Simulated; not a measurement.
Start from ScCuO$_{2}$ (space group P6_3/mmc, No. 194; a = 3.203 Å, c = 11.284 Å). Axes: x lies along a and z along c of the hexagonal cell.

Level of theory: PBEsol, PAW, cutoff 420 eV, scalar-relativistic without spin-orbit coupling.

Perturbation: the cell is scaled by 0.9830 in all directions, atoms relaxed at fixed cell.

**Question.** Predict the stress tensor and what it implies for the stiffness.

**Answer.** Stress of the strained cell less that of the base (GPa, compression positive):
```
   7.66    0.00    0.00
   0.00    7.66    0.00
   0.00    0.00   11.71
```

Then B = −ΔP/(ΔV/V₀) with ΔV/V₀ = -0.0501 gives secant stiffness values (nonlinear terms included at this strain): B (at held cell shape, above the free-shape value) ≈ 180 GPa.

As a check, the harmonic strain energy −½ V₀ Δσ:ε is 18 meV/atom; the computed energy rise is 17 meV/atom.

Whether these cells are dynamically stable was not tested. No Hubbard U is applied. All final runs are without spin polarisation.
